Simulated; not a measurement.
Effect of holes 1.0×10^21 cm⁻³ on HfS2

Take HfS$_{2}$ in the CdI2 type structure (space group P-3m1, No. 164; a = 3.6303 Å, c = 5.8790 Å; layered, stacked along the Cartesian z axis) as the base.

Now apply this change: 0.0671 holes added to each cell, a density of 1.0×10^21 cm⁻³, with a uniform compensating background at fixed cell and a 300 K Fermi–Dirac width.

Method: Kohn–Sham DFT with the r2SCAN+rVV10 functional, run with PAW and 500 eV plane waves, no spin-orbit coupling. Γ-centred 19×19×10 mesh, Fermi–Dirac width 0.0259 eV.

The gap between the host's bands grows by 0.03 eV to 1.36 eV and the gap character is still indirect, k = (0.053, 0.053, 0) in the run's primitive reciprocal basis → L. The Fermi level relative to the doped band's edge (positive inside the band; to 0.05 eV) is +0.15 eV.

Carriers are added with a uniform compensating background; total energy and stress of such cells depend on the potential's zero and are not compared; many-body gap narrowing is missing at this level. With Hf present, leaving out spin-orbit coupling can change the band edges. Stability against distortions was not tested.
